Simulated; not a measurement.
H on the unreconstructed (0001) surface of MoP (top plane P), one in a 2x2 cell: adsorption energies (eV for each) against ½ H2(g) (plane waves, PAW). Structures relaxed with PBE, keeping the symmetry of each starting site, so the higher sites need not be true minima; the other functionals are single points on them, with slab and gas at the same level. No dispersion, zero-point or thermal terms.

| site | PBE | RPBE |
|---|---|---|
| top P | -0.76 | … |
| over Mo at depth 1.6 Å | 0.12 | … |
| bridge P-P (span 3.2 Å) | 0.22 | … |

**Question.** Some entries are withheld; supply them.

**Answer.** 
- top P, RPBE: -0.67
- over Mo at depth 1.6 Å, RPBE: 0.26
- bridge P-P (span 3.2 Å), RPBE: 0.35

RPBE moves the energies by 0.12 eV on average against PBE and puts 'top P' lowest, as PBE does.

The program is a quantum-chemistry and plane-wave code.
